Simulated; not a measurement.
Cu, response to strain

Consider Cu in the fcc (Cu type) structure (space group Fm-3m, No. 225; relaxed with 0.1 eV smearing).

```yaml
crystal:
  lattice:
    - [0.00000, 1.78189, 1.78189]
    - [1.78189, 0.00000, 1.78189]
    - [1.78189, 1.78189, 0.00000]
  atoms:
    - { symbol: Cu, position: [0.00000, 0.00000, 0.00000] }
```

Cartesian axes are those of the cell as printed.

Strains are applied to the cell and any free atomic positions relax; under biaxial strain the out-of-plane vector relaxes too.

The values are results of an electronic-structure code, PBEsol, PAW, cutoff 420 eV, scalar-relativistic without spin-orbit coupling, not measurements.

Candidates:
(a) biaxial strain +2.08 %, plane normal [111], relaxed out of plane
(b) biaxial strain −1.67 %, plane normal [111], relaxed out of plane
(c) biaxial strain −2.08 %, plane normal [111], relaxed out of plane
(d) biaxial strain +0.42 %, plane normal [111], relaxed out of plane
(e) biaxial strain +1.25 %, plane normal [111], relaxed out of plane

### Question
Order them by out-of-plane strain, lowest first.

### Answer
(a) biaxial strain +2.08 %, plane normal [111], relaxed out of plane (-1.50 %), (e) biaxial strain +1.25 %, plane normal [111], relaxed out of plane (-0.90 %), (d) biaxial strain +0.42 %, plane normal [111], relaxed out of plane (-0.30 %), (b) biaxial strain −1.67 %, plane normal [111], relaxed out of plane (+1.18 %), (c) biaxial strain −2.08 %, plane normal [111], relaxed out of plane (+1.48 %)

No phonon test of stability was made. The final runs are not spin-polarised.
